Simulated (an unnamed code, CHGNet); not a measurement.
For rutile ZnF2, the machine-learned potential CHGNet 0.3.0 (trained on PBE and PBE+U data) gives:

| Quantity | Result |
|---|---|
| lattice parameter a | 4.814 Å |
| lattice parameter c | 3.168 Å |

Problem. What does HSE06 (unnamed code, plane waves, PAW) give for the same quantities?

Solution. 
- lattice constant a: 4.740 Å (falls by 1.5 %)
- lattice parameter c: 3.142 Å (shrinks by 0.8 %)

For comparison: lattice constant a 4.704 Å (measured, room temperature, no zero-point or thermal correction; as tabulated in Kurzydłowski et al. (2020), arXiv:1912.01850); lattice parameter c 3.134 Å (measured, room temperature, not corrected to a static lattice; as tabulated in Kurzydłowski et al. (2020), arXiv:1912.01850).

Changes are worked out from the printed values.

Unless a cell is named, each level is at its own relaxed cell (CHGNet 0.3.0 12.24, HSE06 11.76 Å³/atom).

The unnamed code's density-functional and Hartree–Fock values are scalar-relativistic unless marked +SOC, with PAW data made under PBE.
